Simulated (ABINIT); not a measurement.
# Variants of one calculation on CaGaN (P4/nmm, 6 atoms in the cell)

```
CELL_PARAMETERS angstrom
      3.51181     0.00000     0.00000
      0.00000     3.51181     0.00000
      0.00000     0.00000     7.43480
ATOMIC_POSITIONS crystal
  Ga 0.00000 0.50000 0.08390
  Ga 0.50000 0.00000 0.91610
  Ca 0.00000 0.50000 0.65030
  Ca 0.50000 0.00000 0.34970
  N  0.00000 0.50000 0.33000
  N  0.50000 0.00000 0.67000
```

Base run A: PBEsol, norm-conserving pseudopotentials (PseudoDojo nc-sr-04 PBEsol standard) (ABINIT), self-consistent single point.

Its settings: pseudos = [Ga.upf, Ca.upf, N.upf]; ecut = 1143 eV; occopt = 6; tsmear = 0.272 eV; ngkpt = 6 6 3; nshiftk = 1; shiftk = 0 0 0; potentials = PseudoDojo nc-sr-04 PBEsol standard; nband = 36; kptopt = 1; nstep = 60; tolvrs = 1e-10.

The starting cell comes from a database of published, mostly measured structures (it also holds non-ambient and calculated ones), without a prior relaxation at this level. Its lattice was rescaled by a random factor within 2.5 % of one. The run gives no clean gap (levels at the Fermi energy touch, overlap or are partly filled at this smearing), which alone does not show that the compound is a metal.

ΔF is the free energy per atom less that of run A. A dash stands where there is no value to compare (another energy zero or no entropy term, no result, no spin, no clean gap, or a mesh too coarse for one). Total energies depend on the potentials, the functional and any Hubbard or dispersion term, so they are compared only between runs that share all of them.

```json
[
 {"run": "A", "change": "base", "ΔF (meV/atom)": "0.00", "pressure (GPa)": "1.69", "largest force (eV/Å)": "0.310"},
 {"run": "B", "change": "potentials: PseudoDojo nc-sr-04 PBEsol standard → PseudoDojo nc-sr-05 PBE standard; ixc: default → -109134 [PW91]", "ΔF (meV/atom)": "–", "pressure (GPa)": "5.57", "largest force (eV/Å)": "0.492"},
 {"run": "C", "change": "tolvrs: 1e-10 → default; toldfe: default → 3.7e-08 Ha", "ΔF (meV/atom)": "0.00", "pressure (GPa)": "1.69", "largest force (eV/Å)": "0.310"},
 {"run": "D", "change": "lattice scaled by 0.985", "ΔF (meV/atom)": "17.8", "pressure (GPa)": "6.91", "largest force (eV/Å)": "0.751"},
 {"run": "E", "change": "nband: 36 → 30", "ΔF (meV/atom)": "0.00", "pressure (GPa)": "1.69", "largest force (eV/Å)": "0.310"}
]
```

Run D against A: The free energy goes up by 17.8 meV/atom, the pressure goes from 1.69 to 6.91 GPa and the largest force goes from 0.310 to 0.751 eV/Å.

Run B against A: The pressure goes from 1.69 to 5.57 GPa and the largest force goes from 0.310 to 0.492 eV/Å.

Run C against A: The free energy is nearly the same (within 1 meV/atom), the pressure stays at 1.69 GPa and the largest force stays at 0.310 eV/Å.
